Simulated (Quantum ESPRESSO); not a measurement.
Output of a Quantum ESPRESSO run (abridged):

```
     Message from routine setup:
     using ibrav=0 with symmetry is DISCOURAGED, use correct ibrav instead
     G-vector sticks info
     --------------------
     sticks:   dense  smooth     PW     G-vecs:    dense   smooth      PW
     Sum        1305    1041    305                35033    25173    4067

     bravais-lattice index     =            0
     lattice parameter (alat)  =       9.0173  a.u.
     unit-cell volume          =     733.2227 (a.u.)^3
     number of atoms/cell      =            4
     number of atomic types    =            2
     number of electrons       =        41.00
     number of Kohn-Sham states=           25
     kinetic-energy cutoff     =      40.0000  Ry
     charge density cutoff     =     200.0000  Ry
     scf convergence threshold =      1.0E-10
     mixing beta               =       0.3000
     number of iterations used =            8  plain     mixing
     Exchange-correlation= SLA  PW   PSX  PSC
                           (   1   4  10   8   0   0   0)

     crystal axes: (cart. coord. in units of alat)
               a(1) = (   1.000000   0.000000   0.000000 )
               a(2) = (   0.000000   1.000000   0.000000 )
               a(3) = (   0.000000   0.000000   1.000000 )

     reciprocal axes: (cart. coord. in units 2 pi/alat)
               b(1) = (  1.000000  0.000000  0.000000 )
               b(2) = (  0.000000  1.000000  0.000000 )
               b(3) = (  0.000000  0.000000  1.000000 )

     ./la_pbesol_v1.uspp.F.UPF
     Pseudo is Ultrasoft + core correction, Zval = 11.0
     Using radial grid of  995 points,  8 beta functions with:
     Q(r) pseudized with  8 coefficients,  rinner =    1.700   1.700   1.700
                                                       1.700   1.700   1.700
                                                       1.700

     ./mg_pbesol_v1.4.uspp.F.UPF
     Pseudo is Ultrasoft, Zval = 10.0
     Using radial grid of  821 points,  7 beta functions with:
     Q(r) pseudized with  8 coefficients,  rinner =    1.200   1.200   1.200
                                                       1.200   1.200

     atomic species   valence    mass     pseudopotential
     La               11.00   138.90550     La( 1.00)
     Mg               10.00    24.30500     Mg( 1.00)

     48 Sym. Ops., with inversion, found

   Cartesian axes

     site n.     atom                  positions (alat units)
         1        La     tau(   1) = (   0.0000000   0.0000000   0.0000000  )
         2        Mg     tau(   2) = (   0.5000000   0.5000000   0.0000000  )
         3        Mg     tau(   3) = (   0.0000000   0.5000000   0.5000000  )
         4        Mg     tau(   4) = (   0.5000000   0.0000000   0.5000000  )

     number of k points=    20  Fermi-Dirac smearing, width (Ry)=  0.0073
                       cart. coord. in units 2pi/alat
        k(    1) = (   0.0000000   0.0000000   0.0000000), wk =   0.0092593
        k(    2) = (   0.0000000   0.0000000   0.1666667), wk =   0.0555556
        k(    3) = (   0.0000000   0.0000000   0.3333333), wk =   0.0555556
   [... 17 lines left out ...]

     Dense  grid:    35033 G-vectors     FFT dimensions: (  45,  45,  45)

     Smooth grid:    25173 G-vectors     FFT dimensions: (  40,  40,  40)

     Initial potential from superposition of free atoms

     starting charge      40.0699, renormalised to      41.0000

     negative rho (up, down):  7.805E-02 0.000E+00

     Self-consistent Calculation

     iteration #  1     ecut=    40.00 Ry     beta= 0.30
     Davidson diagonalization with overlap
     ethr =  1.00E-02,  avg # of iterations =  3.1

     negative rho (up, down):  6.841E-02 0.000E+00

     total energy              =    -477.51540768 Ry
     estimated scf accuracy    <       0.49075387 Ry

     iteration #  2     ecut=    40.00 Ry     beta= 0.30
     Davidson diagonalization with overlap
     ethr =  1.20E-03,  avg # of iterations =  5.0

     negative rho (up, down):  6.609E-02 0.000E+00

     total energy              =    -477.56126610 Ry
     estimated scf accuracy    <       0.09730688 Ry

     iteration #  3     ecut=    40.00 Ry     beta= 0.30
     Davidson diagonalization with overlap
     ethr =  2.37E-04,  avg # of iterations =  2.3

     negative rho (up, down):  6.348E-02 0.000E+00

     total energy              =    -477.55133384 Ry
     estimated scf accuracy    <       0.02482677 Ry

   [... 10 blocks of this kind left out ...]

     iteration # 14     ecut=    40.00 Ry     beta= 0.30
     Davidson diagonalization with overlap
     ethr =  4.33E-13,  avg # of iterations =  2.8

     negative rho (up, down):  6.152E-02 0.000E+00

     total energy              =    -477.55557616 Ry
     estimated scf accuracy    <          1.5E-10 Ry

     iteration # 15     ecut=    40.00 Ry     beta= 0.30
     Davidson diagonalization with overlap
     ethr =  3.75E-13,  avg # of iterations =  4.7

     negative rho (up, down):  6.152E-02 0.000E+00

     End of self-consistent calculation

          k = 0.0000 0.0000 0.0000 (  3119 PWs)   bands (ev):

   -68.4305 -68.4292 -68.4292 -35.3982 -35.3982 -35.3982 -35.3902 -35.3902
   -35.3902 -35.3868 -35.3868 -35.3868 -25.8304  -9.4859  -9.4859  -9.4859
     1.3055   5.7001   5.7001   7.5736   7.5736   7.5736   8.6683   8.6686
     8.6702

          k = 0.0000 0.0000 0.1667 (  3118 PWs)   bands (ev):

   -68.4304 -68.4293 -68.4292 -35.3978 -35.3978 -35.3975 -35.3903 -35.3903
   -35.3902 -35.3876 -35.3871 -35.3871 -25.8295  -9.5131  -9.4838  -9.4838
     1.5305   5.3471   5.8204   7.2739   7.2739   7.4622   8.5616   8.5619
     8.6530

   [... 18 blocks of this kind left out ...]

     the Fermi energy is     6.8602 ev

!    total energy              =    -477.55557616 Ry
     estimated scf accuracy    <          2.9E-12 Ry
     smearing contrib. (-TS)   =      -0.00959489 Ry
     internal energy E=F+TS    =    -477.54598127 Ry

     The total energy is F=E-TS. E is the sum of the following terms:
     one-electron contribution =    -326.15166510 Ry
     hartree contribution      =     161.03136088 Ry
     xc contribution           =     -98.56233242 Ry
     ewald contribution        =    -213.86334463 Ry

     convergence has been achieved in  15 iterations

     negative rho (up, down):  6.152E-02 0.000E+00

     Forces acting on atoms (cartesian axes, Ry/au):

     atom    1 type  1   force =     0.00000000    0.00000000    0.00000000
   [... zero for the other atoms too ...]

     Total force =     0.000000     Total SCF correction =     0.000000

     negative rho (up, down):  6.152E-02 0.000E+00
          total   stress  (Ry/bohr**3)                   (kbar)     P=        1.58
   0.00001076   0.00000000   0.00000000            1.58        0.00        0.00
   0.00000000   0.00001076   0.00000000            0.00        1.58        0.00
   0.00000000   0.00000000   0.00001076            0.00        0.00        1.58

   JOB DONE.
```

Problem. Reconstruct the input of this run.

Solution. Other spellings and defaults could give the same log, and not every line can be read from it. The input that was run (DFT, PBEsol, plane waves, GBRV 1.5 ultrasoft (PBESOL) pseudopotentials):

```fortran
&CONTROL
   calculation = 'scf',
   prefix = 'lamg3',
   outdir = './work',
   pseudo_dir = './',
   tprnfor = .true.,
   tstress = .true.,
/
&SYSTEM
   ibrav = 0,
   nat = 4,
   ntyp = 2,
   ecutwfc = 40,
   ecutrho = 200,
   occupations = 'smearing',
   smearing = 'fermi-dirac',
   degauss = 0.0073499,
/
&ELECTRONS
   conv_thr = 1.0d-10,
   mixing_beta = 0.3,
/
ATOMIC_SPECIES
La   138.9055  la_pbesol_v1.uspp.F.UPF
Mg    24.3050  mg_pbesol_v1.4.uspp.F.UPF
ATOMIC_POSITIONS {crystal}
La    0.00000000    0.00000000    0.00000000
Mg    0.50000000    0.50000000    0.00000000
Mg    0.00000000    0.50000000    0.50000000
Mg    0.50000000    0.00000000    0.50000000
K_POINTS {automatic}
6 6 6  0 0 0
CELL_PARAMETERS {angstrom}
   4.77177300     0.00000000     0.00000000
   0.00000000     4.77177300     0.00000000
   0.00000000     0.00000000     4.77177300
```

The starting cell comes from a database of computed structures (which also holds hypothetical and non-ambient phases and stackings), without a prior relaxation at this level. Its lattice was rescaled by a random factor within 2.5 % of one.
